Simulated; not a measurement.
**SnS₂ (model structure, started from the fluorite type, Fm-3m, No. 225, 3 atoms in the cell): properties by level of theory**

```tsv
level (code)	equilibrium lattice constant a (Å)	formation enthalpy (eV/atom)
PBE	6.495	[?]
PBEsol	6.391	0.094
PBE-D3(BJ)	6.412	0.076
```

What belongs in the gaps?


- PBE, formation enthalpy (eV/atom): 0.147

The program's density-functional and Hartree–Fock values are scalar-relativistic unless marked +SOC, with PAW data made under PBE.

A model structure was made by putting elements into a prototype or built by hand; it is no filed structure, need not be a known phase, and can be a saddle point held by its symmetry.
